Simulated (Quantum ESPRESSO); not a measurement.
Output of a Quantum ESPRESSO run (abridged):

```
     Message from routine setup:
     using ibrav=0 with symmetry is DISCOURAGED, use correct ibrav instead
     G-vector sticks info
     --------------------
     sticks:   dense  smooth     PW     G-vecs:    dense   smooth      PW
     Sum        1549     777    241                45817    16279    2777

     bravais-lattice index     =            0
     lattice parameter (alat)  =       7.7968  a.u.
     unit-cell volume          =     473.9772 (a.u.)^3
     number of atoms/cell      =            5
     number of atomic types    =            3
     number of electrons       =        44.00
     number of Kohn-Sham states=           26
     kinetic-energy cutoff     =      40.0000  Ry
     charge density cutoff     =     320.0000  Ry
     scf convergence threshold =      1.0E-10
     mixing beta               =       0.7000
     number of iterations used =            8  plain     mixing
     Exchange-correlation= SLA  PW   PSX  PSC
                           (   1   4  10   8   0   0   0)

     crystal axes: (cart. coord. in units of alat)
               a(1) = (   1.000000   0.000000   0.000000 )
               a(2) = (   0.000000   1.000000   0.000000 )
               a(3) = (   0.000000   0.000000   1.000000 )

     reciprocal axes: (cart. coord. in units 2 pi/alat)
               b(1) = (  1.000000  0.000000  0.000000 )
               b(2) = (  0.000000  1.000000  0.000000 )
               b(3) = (  0.000000  0.000000  1.000000 )

     ./sr_pbesol_v1.uspp.F.UPF
     Pseudo is Ultrasoft + core correction, Zval = 10.0
     Using radial grid of  883 points,  6 beta functions with:
     Q(r) pseudized with  6 coefficients,  rinner =    1.400   1.400   1.400
                                                       1.400   1.400

     ./pd_pbesol_v1.4.uspp.F.UPF
     Pseudo is Ultrasoft + core correction, Zval = 16.0
     Using radial grid of  887 points,  6 beta functions with:
   [... lines left out ...]
         5        O      tau(   5) = (   0.5000000   0.0000000   0.5000000  )

   Crystallographic axes

     site n.     atom                  positions (cryst. coord.)
         1        Sr     tau(   1) = (  0.0000000  0.0000000  0.0000000  )
         2        Pd     tau(   2) = (  0.5000000  0.5000000  0.5000000  )
         3        O      tau(   3) = (  0.5000000  0.5000000  0.0000000  )
         4        O      tau(   4) = (  0.0000000  0.5000000  0.5000000  )
         5        O      tau(   5) = (  0.5000000  0.0000000  0.5000000  )

     number of k points=    20  Gaussian smearing, width (Ry)=  0.0073
                       cart. coord. in units 2pi/alat
        k(    1) = (   0.0000000   0.0000000   0.0000000), wk =   0.0092593
        k(    2) = (   0.0000000   0.0000000   0.1666667), wk =   0.0555556
        k(    3) = (   0.0000000   0.0000000   0.3333333), wk =   0.0555556
   [... 17 lines left out ...]

     Dense  grid:    45817 G-vectors     FFT dimensions: (  45,  45,  45)

     Smooth grid:    16279 G-vectors     FFT dimensions: (  32,  32,  32)

     Initial potential from superposition of free atoms

     starting charge      43.4692, renormalised to      44.0000

     negative rho (up, down):  1.436E-01 0.000E+00
     Self-consistent Calculation

     iteration #  1     ecut=    40.00 Ry     beta= 0.70
     Davidson diagonalization with overlap

---- Real-time Memory Report at c_bands before calling an iterative solver
           191 MiB given to the printing process from OS
            49 MiB allocation reported by mallinfo(arena+hblkhd)
------------------
     ethr =  1.00E-02,  avg # of iterations =  2.0

     negative rho (up, down):  1.426E-01 0.000E+00

     total energy              =    -362.52594411 Ry
     estimated scf accuracy    <       4.78359524 Ry

     iteration #  2     ecut=    40.00 Ry     beta= 0.70
     Davidson diagonalization with overlap

---- Real-time Memory Report at c_bands before calling an iterative solver
           216 MiB given to the printing process from OS
            62 MiB allocation reported by mallinfo(arena+hblkhd)
------------------
     ethr =  1.00E-02,  avg # of iterations =  3.0

     negative rho (up, down):  1.471E-01 0.000E+00

     total energy              =    -363.85393144 Ry
   [... lines left out ...]
     estimated scf accuracy    <       0.38080756 Ry

   [... 9 blocks of this kind left out ...]

     iteration # 13     ecut=    40.00 Ry     beta= 0.70
     Davidson diagonalization with overlap

---- Real-time Memory Report at c_bands before calling an iterative solver
           220 MiB given to the printing process from OS
            66 MiB allocation reported by mallinfo(arena+hblkhd)
------------------
     ethr =  1.40E-11,  avg # of iterations =  3.5

     negative rho (up, down):  1.496E-01 0.000E+00

     total energy              =    -365.40982118 Ry
     estimated scf accuracy    <          1.2E-09 Ry

     iteration # 14     ecut=    40.00 Ry     beta= 0.70
     Davidson diagonalization with overlap

---- Real-time Memory Report at c_bands before calling an iterative solver
           220 MiB given to the printing process from OS
            66 MiB allocation reported by mallinfo(arena+hblkhd)
------------------
     ethr =  2.66E-12,  avg # of iterations =  2.0

     negative rho (up, down):  1.496E-01 0.000E+00
     End of self-consistent calculation

          k = 0.0000 0.0000 0.0000 (  2007 PWs)   bands (ev):

   -42.3168 -42.3168 -42.3168 -24.5087  -8.6838  -7.8104  -7.8104  -6.4703
    -6.4703  -6.4703   5.1830   5.1830   5.1830   5.8073   5.8073   5.8073
     7.1819   7.1819   7.4408   7.4408   7.4408   7.7539   7.7539   7.7539
    13.1101  13.7979

     occupation numbers
     1.0000   1.0000   1.0000   1.0000   1.0000   1.0000   1.0000   1.0000
     1.0000   1.0000   1.0000   1.0000   1.0000   1.0000   1.0000   1.0000
     1.0000   1.0000   1.0000   1.0000   1.0000   1.0000   1.0000   1.0000
     0.0000   0.0000

          k = 0.0000 0.0000 0.1667 (  2016 PWs)   bands (ev):

   -42.3173 -42.3168 -42.3168 -24.5062  -8.6729  -7.8283  -7.8049  -6.4639
    -6.4639  -6.3706   4.2580   5.0977   5.0977   5.6067   5.6067   5.8146
     6.7955   7.1819   7.2822   7.5434   7.5434   7.9517   7.9517   8.7369
    13.6925  14.1557

     occupation numbers
     1.0000   1.0000   1.0000   1.0000   1.0000   1.0000   1.0000   1.0000
     1.0000   1.0000   1.0000   1.0000   1.0000   1.0000   1.0000   1.0000
     1.0000   1.0000   1.0000   1.0000   1.0000   1.0000   1.0000   0.0337
     0.0000   0.0000

   [... 18 blocks of this kind left out ...]

     the Fermi energy is     8.6075 ev

!    total energy              =    -365.40982118 Ry
     estimated scf accuracy    <          4.9E-11 Ry
     smearing contrib. (-TS)   =      -0.00275560 Ry
     internal energy E=F+TS    =    -365.40706558 Ry

     The total energy is F=E-TS. E is the sum of the following terms:
     one-electron contribution =    -136.53845281 Ry
     hartree contribution      =      93.44348006 Ry
     xc contribution           =     -70.42638116 Ry
     ewald contribution        =    -251.88571167 Ry

     convergence has been achieved in  14 iterations

     negative rho (up, down):  1.496E-01 0.000E+00

     Forces acting on atoms (cartesian axes, Ry/au):

     atom    1 type  1   force =     0.00000000    0.00000000    0.00000000
   [... zero for the other atoms too ...]

     Total force =     0.000000     Total SCF correction =     0.000000

     negative rho (up, down):  1.496E-01 0.000E+00
          total   stress  (Ry/bohr**3)                   (kbar)     P=     -127.72
  -0.00086820   0.00000000   0.00000000         -127.72        0.00        0.00
   0.00000000  -0.00086820   0.00000000            0.00     -127.72        0.00
   0.00000000   0.00000000  -0.00086820            0.00        0.00     -127.72

   JOB DONE.
```

### Question
Reconstruct the input of this run.

### Answer
Other spellings and defaults could give the same log, and not every line can be read from it. The input that was run (DFT, PBEsol, plane waves, GBRV 1.5 ultrasoft (PBESOL) pseudopotentials):

```fortran
&CONTROL
 calculation = 'scf',
 prefix = 'srpdo3',
 outdir = './tmp',
 pseudo_dir = './',
 verbosity = 'high',
 tprnfor = .true.,
 tstress = .true.,
/
&SYSTEM
 ibrav = 0,
 nat = 5,
 ntyp = 3,
 ecutwfc = 40,
 ecutrho = 320,
 occupations = 'smearing',
 smearing = 'gauss',
 degauss = 0.0073499,
/
&ELECTRONS
 conv_thr = 1.0d-10,
 mixing_beta = 0.7,
/
ATOMIC_SPECIES
Sr    87.6200  sr_pbesol_v1.uspp.F.UPF
Pd   106.4200  pd_pbesol_v1.4.uspp.F.UPF
O     15.9990  o_pbesol_v1.2.uspp.F.UPF
CELL_PARAMETERS {angstrom}
   4.1259150000     0.0000000000     0.0000000000
   0.0000000000     4.1259150000     0.0000000000
   0.0000000000     0.0000000000     4.1259150000
ATOMIC_POSITIONS {angstrom}
Sr    0.0000000000    0.0000000000    0.0000000000
Pd    2.0629575000    2.0629575000    2.0629575000
O     2.0629575000    2.0629575000    0.0000000000
O     0.0000000000    2.0629575000    2.0629575000
O     2.0629575000    0.0000000000    2.0629575000
K_POINTS {automatic}
6 6 6  0 0 0
```

The starting cell comes from a database of computed structures (which also holds hypothetical and non-ambient phases and stackings), without a prior relaxation at this level. Its lattice was rescaled by a random factor within 2.5 % of one. Spin polarisation is off. With a pressure of about -13 GPa the cell is away from its equilibrium volume at this level.
